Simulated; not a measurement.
Take WS2 in the 2H-MoS2 type structure (space group P6_3/mmc, No. 194; layered, stacked along the Cartesian z axis) as the base.

```
CELL_PARAMETERS angstrom
      3.15408     0.00000     0.00000
     -1.57704     2.73152     0.00000
      0.00000     0.00000    12.13731
ATOMIC_POSITIONS crystal
  W  0.33333 0.66667 0.25000
  W  0.66667 0.33333 0.75000
  S  0.33333 0.66667 0.62026
  S  0.66667 0.33333 0.12026
  S  0.66667 0.33333 0.37974
  S  0.33333 0.66667 0.87974
```

Cartesian axes are those of the cell as printed.

Level of theory: PBE-D3(BJ) (PAW; 420 eV plane waves; scalar-relativistic without spin-orbit coupling).

Strains are applied to the cell and any free atomic positions relax; under biaxial strain the out-of-plane vector relaxes too.

One change was made to it. Results:

| quantity | base | after |
|---|---|---|
| valence-band top at Γ (three highest levels, from the VBM) | 0.00, -1.30, -1.42 eV | 0.00, -1.38, -1.39 eV |
| smallest direct gap | 1.83 eV | 1.90 eV |

Question: Which of these changes matches the shifts?
A. uniaxial strain ε_xx = −1.39 %
B. biaxial strain −4.91 %, plane normal [001], relaxed out of plane
C. isotropic strain −0.59 %

Answer: C, isotropic strain −0.59 %. For comparison, the valence-band top at Γ in the other runs: uniaxial strain ε_xx = −1.39 % gives 0.00, -1.36, -1.42 eV; biaxial strain −4.91 %, plane normal [001], relaxed out of plane gives 0.00, -1.16, -1.16 eV.

Spin-orbit coupling, missing from the scalar runs, can matter with W. Stability against distortions was not tested.
